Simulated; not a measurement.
The reference is GeO$_{2}$ in the rutile structure (space group P4_2/mnm, No. 136; a = 4.488 Å, c = 2.905 Å). Axes: x, y, z lie along a, b, c of the conventional cell.

(Cell as relaxed with PBE.)

Levels (PAW, earlier PAW set): PBE (420 eV, spin-orbit coupling left out); r2SCAN (500 eV, no SOC).

Each level relaxes its own structure.

| base | PBE | r2SCAN |
|---|---|---|
| volume per atom | 9.75 Å³ | 9.32 Å³ |
| lattice parameter a | 4.488 Å | 4.412 Å |
| band gap | 1.22 eV | 2.49 eV |

Perturbation: the symmetric strain tensor [-0.0046 0.0014 -0.0125; 0.0014 0.0062 0.0158; -0.0125 0.0158 0.0037], atoms relaxed at fixed cell.

```csv
quantity,PBE,r2SCAN
band gap,1.14 eV,___
electron mass,"0.19 mₑ along z, 0.21 mₑ across (at Γ)",___
"pressure (mean of the normal stresses, compression positive)",-0.99 GPa,___
```

Problem. What does r2SCAN give?

Solution. 
- band gap, r2SCAN: 2.40 eV
- electron mass, r2SCAN: 0.22 mₑ along z, 0.28 mₑ across (at Γ)
- pressure (mean of the normal stresses, compression positive), r2SCAN: -1.21 GPa

PBE's band gap lies 1.26 eV below r2SCAN's; PBE's pressure lies 0.22 GPa above r2SCAN's. Neither level is exact; r2SCAN is the comparison here, not a measurement.

Masses are band curvatures over ±0.01 Å⁻¹ around the edge. Stability against distortions was not tested.
